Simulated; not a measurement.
Band-edge transport in semiconductors and insulators: TlBr (Pm-3m) under several functionals (unnamed code with spin-orbit coupling). The PBE cell:

```xyz
2
Lattice="3.9798 0.0000 0.0000 0.0000 3.9798 0.0000 0.0000 0.0000 3.9798" Properties=species:S:1:pos:R:3 pbc="T T T"
Tl     0.0000     0.0000     0.0000
Br     1.9899     1.9899     1.9899
```

```json
[
 {"Functional": "PBE", "cell relaxed with": "PBE+d3bj", "volume (Å³/atom)": "31.52", "band gap": "1.25 eV", "electron conductivity mass": "0.32 mₑ", "hole conductivity mass": "0.43 mₑ", "Seebeck coefficient, n-type 1e19 cm⁻³": "-159 μV/K"},
 {"Functional": "PBEsol", "cell relaxed with": "PBEsol+d3bj", "volume (Å³/atom)": "28.36", "band gap": "0.63 eV", "electron conductivity mass": "0.27 mₑ", "hole conductivity mass": "0.29 mₑ", "Seebeck coefficient, n-type 1e19 cm⁻³": "-142 μV/K"},
 {"Functional": "HSE06", "cell relaxed with": "PBEsol+d3bj", "volume (Å³/atom)": "28.36", "band gap": "1.32 eV", "electron conductivity mass": "0.27 mₑ", "hole conductivity mass": "0.30 mₑ", "Seebeck coefficient, n-type 1e19 cm⁻³": "-141 μV/K"}
]
```

For the band gap, PBE gives 1.25 eV and HSE06 1.32 eV: PBE lies 5 % below.

The PBE and HSE06 rows stand on cells whose volumes differ by 11.1 %, so the difference holds the effect of the cell as well as that of the functional.

Masses are for dilute carriers at 300 K, harmonic means over directions unless an axis is named. Seebeck coefficients are for the stated density at 300 K, with one relaxation time for all states and whether or not that doping can be reached.

PBEsol with a dispersion correction tends to overbind, so the cell's volume can come out too small. In TlBr (Pm-3m) such a compressed cell has a narrower gap; in other semiconductors compression can widen it.
